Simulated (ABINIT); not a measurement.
A short convergence ladder for SiC (F-43m, 2 atoms in the cell)

```
CELL_PARAMETERS angstrom
      0.00000     2.19090     2.19090
      2.19090     0.00000     2.19090
      2.19090     2.19090     0.00000
ATOMIC_POSITIONS crystal
  Si 0.00000 0.00000 0.00000
  C  0.25000 0.25000 0.25000
```

Base method: LDA (PW92), PAW (JTH v2.0 LDA PAW) (plane waves; ABINIT 10.0.3).

Base settings: pseudos = [Si.LDA_PW-JTH.xml, C.LDA_PW-JTH.xml]; ecut = 571 eV; pawecutdg = 1143 eV; pawxcdev = 0; occopt = 3; tsmear = 0.05 eV; ngkpt = 10 10 10; nshiftk = 1; shiftk = 0 0 0; potentials = JTH v2.0 LDA PAW.

The count of work is k-points × plane waves × bands × iterations; it is no time. Core times come from one kind of shared machine, to one figure; runs under 30 s give none.

**The size of the supercell around a displaced atom**

On SiC (F-43m, 4 atoms in the cell), and larger cells.

Steps: 2 x 1 x 1 supercell, one C atom moved by 0.02 angstrom along z; 2 x 2 x 1 supercell, one C atom moved by 0.02 angstrom along z; and so on, with the mesh thinned in proportion.

Only quantities that move along the ladder and can be compared are tabulated.

| atoms | largest change of a force by the displacement (eV/Å) | count of work / last | core time / last (rough) |
|---|---|---|---|
| 4 | 0.4028 | 0.36 | 0.3 |
| 8 | 0.4489 | 0.50 | 0.2 |
| 16 | 0.4380 | 1.0 | 1 |

Smallest size that holds the largest change of a force by the displacement within 0.005 eV/Å: not settled: the last two steps still differ by 0.011 eV/Å, over half the tolerance, so the ladder does not show it.

On the base run: the starting cell has typed, rounded lattice constants, without a prior relaxation at this level. Its lattice was rescaled by up to half a per cent. In the base run, with a pressure of about -8 GPa the cell is away from its equilibrium volume at this level.

Geometry of the run shown, against that cell: 2 x 2 x 2 supercell, one C atom moved by 0.02 angstrom along z.

Left out of this page: 1 run of the series outside the window shown, repeating another row's setting, or not comparable.
